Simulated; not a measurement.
Start from BaTe in the rock salt structure (space group Fm-3m, No. 225; a = 7.064 Å). Axes: x, y, z lie along the cube axes.

Level of theory: DFT with PBE, PAW potentials and a 420 eV plane-wave cutoff, no spin-orbit coupling.

Strains are applied to the cell and any free atomic positions relax; under biaxial strain the out-of-plane vector relaxes too.

One change was made to it. Results:

```json
[
 {"quantity": "electron mass", "base": "1.3 mₑ along k, 0.28 mₑ across (at X)", "after": "1.3 mₑ along k, 0.30 mₑ across (at X)"},
 {"quantity": "valence-band top at Γ (three highest levels, from the VBM)", "base": "0.00, 0.00, 0.00 eV", "after": "0.00, -0.06, -0.06 eV"},
 {"quantity": "pressure (mean of the normal stresses, compression positive)", "base": "0.00 GPa", "after": "-1.03 GPa"}
]
```

Task: Which change produced these results?
A) biaxial strain −2.00 %, plane normal [001], relaxed out of plane
B) biaxial strain −1.00 %, plane normal [001], relaxed out of plane
C) biaxial strain −0.50 %, plane normal [001], relaxed out of plane
D) biaxial strain +1.00 %, plane normal [001], relaxed out of plane
E) biaxial strain +2.50 %, plane normal [001], relaxed out of plane

Result: E, biaxial strain +2.50 %, plane normal [001], relaxed out of plane. For comparison, the electron mass in the other runs: biaxial strain +1.00 %, plane normal [001], relaxed out of plane gives 1.3 mₑ along k, 0.29 mₑ across (at X); biaxial strain −1.00 %, plane normal [001], relaxed out of plane gives 1.3 mₑ along k, 0.28 mₑ across (at X); biaxial strain −2.00 %, plane normal [001], relaxed out of plane gives 1.3 mₑ along k, 0.27 mₑ across (at X); biaxial strain −0.50 %, plane normal [001], relaxed out of plane gives 1.3 mₑ along k, 0.28 mₑ across (at X).

With Te present, leaving out spin-orbit coupling can change the band edges. The levels and masses belong to the bands next to the band gap. Masses are band curvatures over ±0.01 Å⁻¹ around the edge. Along k means along the line from Γ to the band edge. Stability against distortions was not tested.
